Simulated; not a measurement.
Start of a relaxation of Ga(P,As) alloy cell Ga2AsP (zinc blende start), prepared with a machine-learned potential:

```
CELL_PARAMETERS angstrom
     -5.62320     5.62617     5.62320
      5.62320    -5.62617     5.62320
      5.62320     5.62617    -5.62320
ATOMIC_POSITIONS crystal
  Ga 0.99222 0.25000 0.74222
  Ga 0.00778 0.50000 0.50778
  Ga 0.99222 0.75000 0.24222
  Ga 0.25778 0.00000 0.75778
  Ga 0.00778 0.00000 0.00778
  Ga 0.24222 0.25000 0.49222
  Ga 0.25778 0.50000 0.25778
  Ga 0.49222 0.75000 0.74222
  Ga 0.24222 0.75000 0.99222
  Ga 0.50778 0.00000 0.50778
  Ga 0.49222 0.25000 0.24222
  Ga 0.75778 0.50000 0.75778
  Ga 0.50778 0.50000 0.00778
  Ga 0.74222 0.75000 0.49222
  Ga 0.75778 0.00000 0.25778
  Ga 0.74222 0.25000 0.99222
  As 0.25000 0.50000 0.00000
  P  0.25000 0.75000 0.75000
  As 0.25000 0.00000 0.50000
  P  0.50000 0.25000 0.00000
  P  0.25000 0.25000 0.25000
  As 0.50000 0.50000 0.75000
  P  0.50000 0.75000 0.50000
  As 0.75000 0.00000 0.00000
  As 0.50000 0.00000 0.25000
  P  0.75000 0.25000 0.75000
  As 0.75000 0.50000 0.50000
  P  0.00000 0.75000 0.00000
  P  0.75000 0.75000 0.25000
  As 0.00000 0.00000 0.75000
  P  0.00000 0.25000 0.50000
  As 0.00000 0.50000 0.25000
```

Level of theory: PBE (plane waves to 420 eV, PAW). No spin–orbit coupling. Its k-point mesh 3×3×3, Fermi–Dirac width 0.01 eV.

Held fixed: nothing of the cell; free forces relaxed under 0.03 eV/Å.

Task: What does it relax into, and how much energy is released?

Result: The energy falls by 0.148 eV, and the end has space group P-4m2, which the start had and the run cannot lower.

```
CELL_PARAMETERS angstrom
     -5.62120     5.62326     5.62120
      5.62120    -5.62326     5.62120
      5.62120     5.62326    -5.62120
ATOMIC_POSITIONS crystal
  Ga 0.99544 0.25000 0.74544
  Ga 0.00456 0.50000 0.50456
  Ga 0.99544 0.75000 0.24544
  Ga 0.25456 0.00000 0.75456
  Ga 0.00456 0.00000 0.00456
  Ga 0.24544 0.25000 0.49544
  Ga 0.25456 0.50000 0.25456
  Ga 0.49544 0.75000 0.74544
  Ga 0.24544 0.75000 0.99544
  Ga 0.50456 0.00000 0.50456
  Ga 0.49544 0.25000 0.24544
  Ga 0.75456 0.50000 0.75456
  Ga 0.50456 0.50000 0.00456
  Ga 0.74544 0.75000 0.49544
  Ga 0.75456 0.00000 0.25456
  Ga 0.74544 0.25000 0.99544
  As 0.25000 0.50000 0.00000
  P  0.25000 0.75000 0.75000
  As 0.25000 0.00000 0.50000
  P  0.50000 0.25000 0.00000
  P  0.25000 0.25000 0.25000
  As 0.50000 0.50000 0.75000
  P  0.50000 0.75000 0.50000
  As 0.75000 0.00000 0.00000
  As 0.50000 0.00000 0.25000
  P  0.75000 0.25000 0.75000
  As 0.75000 0.50000 0.50000
  P  0.00000 0.75000 0.00000
  P  0.75000 0.75000 0.25000
  As 0.00000 0.00000 0.75000
  P  0.00000 0.25000 0.50000
  As 0.00000 0.50000 0.25000
```
